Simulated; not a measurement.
## A computed series for Ru: response to strain

Base system: Ru in the hcp (Mg type) structure (space group P6_3/mmc, No. 194; a = 2.704 Å, c = 4.263 Å; relaxed with 0.1 eV smearing).

Strains are applied to the cell and any free atomic positions relax.

The values are results of r2SCAN (PAW; 500 eV plane waves; no SOC), not measurements.

Candidates:
(a) isotropic strain +1.50 %
(b) isotropic strain +0.50 %
(c) isotropic strain +2.50 %
(d) isotropic strain +1.00 %
(e) isotropic strain +3.00 %

Notes on the quantities. energy relative to the base: free energy F.

**Question.** Order them by energy relative to the base, highest first.

**Answer.** (e) isotropic strain +3.00 % (+103 meV/atom), (c) isotropic strain +2.50 % (+73 meV/atom), (a) isotropic strain +1.50 % (+27 meV/atom), (d) isotropic strain +1.00 % (+12 meV/atom), (b) isotropic strain +0.50 % (+3.1 meV/atom)

No phonon test of stability was made. All final runs are without spin polarisation.
